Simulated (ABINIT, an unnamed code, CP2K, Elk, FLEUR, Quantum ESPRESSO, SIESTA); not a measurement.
# One structure in several programs: MoS2 (P1, 6 atoms in the cell)

Self-consistent single point.

```
CELL_PARAMETERS angstrom
      3.18543     0.00000     0.00000
     -1.59272     2.75866     0.00000
      0.00000     0.00000    13.17839
ATOMIC_POSITIONS crystal
  Mo 0.00326 0.00244 0.25072
  Mo 0.00293 0.99844 0.74778
  S  0.32478 0.66588 0.36722
  S  0.66227 0.34144 0.63465
  S  0.66420 0.32552 0.86650
  S  0.34257 0.66629 0.13313
```

All programs got the same cell, k-point mesh and kind of occupations (some realise fixed ones as a very narrow smearing) (in the unnamed code's words: kpoints.mp_grid.grid = 6 6 2; scf.occupations.method = fixed); potentials, basis and cutoffs are each program's usual ones.

```
code                                                                                                                                      model  pressure (GPa)  largest force (eV/Å)  gap on the mesh (eV)  k-points         cutoff
----------------  -----------------------------------------------------------------------------------------------------------------------------  --------------  --------------------  --------------------  --------  -------------
Elk                                                             PBEsol, all-electron FP-LAPW, Elk's shipped species files, default APW+lo basis               –                     –                 0.938        72       rgkmax 7
SIESTA            GGA PBEsol, numerical atomic orbitals TZP, PseudoDojo PBEsol standard norm-conserving potentials (rewritten from UPF to PSML)           -1.79                 1.335                 0.944        46    grid 300 Ry
Quantum ESPRESSO                                                          PBEsol, PseudoDojo standard norm-conserving (PBESOL) pseudopotentials           -1.37                 1.288                 0.949        40          80 Ry
ABINIT                                                                                       PBEsol, PAW (JTH v2.0 PBE PAW, files made for PBE)           -1.22                 1.304                 0.957        40          42 Ry
unnamed                                                                                                         PBEsol, PAW files made with PBE           -1.45                 1.286                 0.946        40        default
FLEUR                                                                           PBEsol, all-electron FLAPW (FLEUR), scalar-relativistic valence               –                 1.291                 0.947        40  Kmax 4 1/bohr
CP2K                                                                 PBEsol, GPW, DZVP-MOLOPT-SR-GTH basis, GTH-PBE potentials (GTH_POTENTIALS)           -0.70                 1.329                 0.947        40    grid 500 Ry
```

Size of the force on each atom (eV/Å): Sizes of forces hide their directions.

```
code                Mo1    Mo2     S3     S4     S5     S6
----------------  -----  -----  -----  -----  -----  -----
SIESTA            0.305  1.335  0.455  1.236  0.197  0.243
Quantum ESPRESSO  0.296  1.288  0.361  1.083  0.277  0.231
ABINIT            0.306  1.304  0.375  1.108  0.266  0.231
unnamed           0.296  1.286  0.357  1.076  0.281  0.233
FLEUR             0.297  1.291  0.363  1.088  0.278  0.232
CP2K              0.305  1.329  0.492  1.295  0.178  0.260
```

A dash marks a value that a program does not give, or that is left out as unsure.

Gaps are read on the mesh.

The spread over the programs that give each value: pressure within 1.09 GPa; largest force within 0.049 eV/Å; gap on the mesh within 0.019 eV.

The starting cell comes from a database of computed structures (which also holds hypothetical and non-ambient phases and stackings), without a prior relaxation at this level. Its atoms were displaced at random from the sites of space group no. 194. On the unnamed code's run: In the base run, forces exceed 1 eV/Å.

**Question.** Why do the programs differ, and what cannot be compared?

**Answer.** Differences of this kind can come from the potentials, where these differ, and from what each basis and cutoff leave unconverged. The zero of total energies and Fermi levels follows the potentials and each program's conventions, so they are not compared here. SIESTA and CP2K use small atom-centred bases, whose incompleteness enters pressures, forces and empty levels differently from a plane-wave cutoff. Elk and FLEUR treat all electrons, but the usual bases taken here (sphere radii, linearisation, local orbitals, empty states) were not tested for convergence, so the values are no reference for the others. The unnamed code's pressure is given at a fixed set of plane waves, as the other plane-wave codes print theirs. The programs reduce the same mesh by symmetry to different extents, which changes the work and not the result. In the force vectors, SIESTA (by 0.164) and CP2K (by 0.227) lie more than 0.08 eV/Å from the median of the plane-wave programs.

Left out of this page: GPAW (failed or unconverged).

The unnamed code is a program for electronic structure.

Keys are those of the unnamed code.
